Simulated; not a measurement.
BaO (rock salt, Fm-3m): three-phonon plus isotope scattering at 300 K, which omits the four-phonon, boundary and defect scattering of a real crystal, from the program (plane waves, PAW) with several functionals, beside measured values. Phonon and k meshes: LDA 6×6×6 / 6×6×6; PBEsol 6×6×6 / 6×6×6; PBE 6×6×6 / 6×6×6. Unless called populations, κ holds the coherence term between modes besides the Boltzmann populations. Scattering mesh 15×15×15. Misses against the measured value stand in brackets.

```
quantity                                         LDA        PBEsol          PBE  measured
--------------------------------------  ------------  ------------  -----------  --------
lattice thermal conductivity (W/(m K))  2.99 (+30 %)  2.57 (+12 %)  2.23 (-3 %)      2.30
```

Static volumes: LDA 20.06, PBEsol 20.68, PBE 21.64 Å³/atom. The lattice thermal conductivity falls with the volume in this order; PBE lies closest to the measured value, and PBE is low by 3 %.

These misses hold whatever the vibrational approximation and the meshes add; that part was not separated from the functional's.

Measured values: Cormac Toher, Corey Oses, Jose J. Plata et al., Physical Review Materials (2017), arXiv:1611.05714.

The PAW data sets were generated under PBE and serve the other functionals too.

The program is a code for electronic structure.
